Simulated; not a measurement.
**VSe2 under a change: biaxial strain −0.94 %, plane normal [001], relaxed out of plane**

Base system: VSe2 in the CdI2 type structure (space group P-3m1, No. 164; a = 3.411 Å, c = 6.107 Å; ferromagnetic; layered, stacked along the Cartesian z axis; relaxed with 0.1 eV smearing). Axes: x lies along a and z along c of the hexagonal cell.

The change: compressive biaxial strain of 0.94 % in the plane normal to [001], as in epitaxy on a mismatched substrate; the out-of-plane cell vector and the atoms relax.

Level of theory: r2SCAN+rVV10, scalar-relativistic without spin-orbit coupling. Settings: 19×19×10 k-points, 0.1 eV Fermi–Dirac smearing, for the changed cell.

Volume per atom: 20.33 Å³ (base 20.52 Å³)
Space group: P-3m1 (No. 164) (base P-3m1 (No. 164))
Pressure (mean of the normal stresses, compression positive): 0.8 GPa (base 0.0 GPa)
Band gap: zero (base zero)
Magnetic state: ferromagnetic (base ferromagnetic)
Largest site moment: 1.23 μB (base 1.25 μB)
Out-of-plane strain: +1.00 %

The magnetic state is the one reached from the starting moments; the real material's order can differ, and small cells can't hold many antiferromagnetic ones. Stability against distortions was not tested.
